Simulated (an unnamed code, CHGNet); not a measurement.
## Rh2Ge (Pnma, No. 62, 12 atoms in the cell; start mp-22585): properties by level of theory

```tsv
level (code)	equilibrium volume per atom (Å³/atom)	enthalpy of formation (eV/atom)
CHGNet-r²SCAN	14.14	?
PBE (unnamed code)	?	-0.453
r²SCAN-D4 (unnamed code)	13.77	?
```

### Question
Some entries are withheld; supply them.

### Answer

- CHGNet-r²SCAN, enthalpy of formation (eV/atom): -0.540
- PBE (unnamed code), equilibrium volume per atom (Å³/atom): 14.25
- r²SCAN-D4 (unnamed code), enthalpy of formation (eV/atom): -0.482

Caveats: the cell has another shape than the first-principles one, perhaps another minimum in the same group (CHGNet-r²SCAN); the relaxation could not lower the start's symmetry, so the cell can be a saddle point above a distorted one (CHGNet-r²SCAN, PBE, r²SCAN-D4). The unnamed code's density-functional and Hartree–Fock values are scalar-relativistic unless marked +SOC, with PAW data made under PBE.

The crystal itself was run without spin with PBE, r²SCAN-D4; a magnetic state was not tried in these runs.

A start named mp-… is a Materials Project structure, which need not be a measured phase.
